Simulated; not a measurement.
Consider GaP in the zinc blende structure (space group F-43m, No. 216).

```yaml
crystal:
  lattice:
    - [0.00000, 2.75299, 2.75299]
    - [2.75299, 0.00000, 2.75299]
    - [2.75299, 2.75299, 0.00000]
  atoms:
    - { symbol: Ga, position: [0.00000, 0.00000, 0.00000] }
    - { symbol: P, position: [0.25000, 0.25000, 0.25000] }
```

Cartesian axes are those of the cell as printed.

Computed with PBE/PAW, no SOC.

Perturbation: uniaxial strain ε_zz = +0.50 %, all other strain components held at zero, atoms relaxed at fixed cell.

Question: Predict the stress tensor and what it implies for the stiffness.

Answer: Stress of the strained cell less that of the base (GPa, compression positive):
```
  -0.26    0.00    0.00
   0.00   -0.26    0.00
   0.00    0.00   -0.62
```

Then −Δσ_ii/ε with ε = 0.0050 gives relaxed-ion elastic constants: C33 ≈ 125 GPa, C13 ≈ 51 GPa and C23 ≈ 51 GPa.

Stability against distortions was not tested.
